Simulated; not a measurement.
Take Ta in the bcc (W type) structure (space group Im-3m, No. 229; a = 3.320 Å; relaxed with 0.1 eV smearing) as the base. Axes: x, y, z lie along the cube axes.

Level of theory: PBE, PAW, cutoff 420 eV, no spin-orbit coupling.

Before the change:

| Item | Value |
|---|---|
| Pressure | 0.0 GPa |
| Shortest interatomic distance | 2.876 Å |

It is then changed as follows: uniaxial strain ε_xx = +1.11 %, all other strain components held at zero; the atoms relax in the strained cell.

Predict the new energy relative to the base, pressure and shortest interatomic distance.

The energy goes up by 1.8 meV/atom; the pressure (mean of the normal stresses, compression positive) goes from zero to -2.1 GPa; the shortest interatomic distance increases by 0.0107 Å (2.876 Å → 2.886 Å).

Stability against distortions was not tested. All final runs are without spin polarisation.
